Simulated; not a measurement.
A bare wurtzite GaN nanowire along [0001], 12 atoms a period, relaxed period 5.169 Å, atoms relaxed at each strain.

```csv
strain,energy (meV a period),axial force (nN)
-0.015,+18.7,-0.74
+0.015,+18.0,+0.78
```

These are PBE (plane waves to 420 eV, PAW) values and carry that method's errors. Mesh 1×1×6. No spin polarisation, so a magnetic state wasn't tested. Isolated but for its images some 11 Å away. An idealised model, cut from the bulk lattice. Only distortions within the start's symmetry and period were free. Buckling under compression is shut out by symmetry and the short period. Energies are free energies at a Fermi–Dirac width of 0.02 eV, from the unstrained cell.

Q: Work out the axial stiffness dF/dε in two ways.

A: From the forces: (+0.78 − (-0.74))/0.030 = 50.7 nN. From the energies: (E₊ + E₋)/(ε² c) = 0.0367 eV/(0.015² × 5.169 Å) = 31.56 eV/Å = 50.6 nN. The two agree to within 1 %.
